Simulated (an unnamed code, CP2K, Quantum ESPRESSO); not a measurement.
SnO (P4/nmm, 4 atoms in the cell) computed with different codes at matched settings

Zone-centre phonon calculation.

```yaml
crystal:
  lattice:
    - [3.81370, 0.00000, 0.00000]
    - [0.00000, 3.81370, 0.00000]
    - [0.00000, 0.00000, 4.88691]
  atoms:
    - { symbol: Sn, position: [0.00000, 0.50000, 0.23537] }
    - { symbol: Sn, position: [0.50000, 0.00000, 0.76463] }
    - { symbol: O, position: [0.50000, 0.50000, 0.00000] }
    - { symbol: O, position: [0.00000, 0.00000, 0.00000] }
```

Shared settings, as the unnamed code writes them: kpoints.mp_grid.grid = 5 5 4; scf.occupations.method = fermi_dirac; scf.occupations.width = 0.0007 Ry. Potentials and cutoffs stand in the table.

| code | model | highest zone-centre frequency, without LO-TO term (cm⁻¹) | cutoff |
|---|---|---|---|
| unnamed code | PBE, default PAW files | 461 | default |
| Quantum ESPRESSO | PBE, PSlibrary PAW (PBE, semicore) pseudopotentials | 466 | 55 Ry |

The starting cell comes from a database of computed structures (which also holds hypothetical and non-ambient phases and stackings), without a prior relaxation at this level.

Keys are those of the unnamed code.
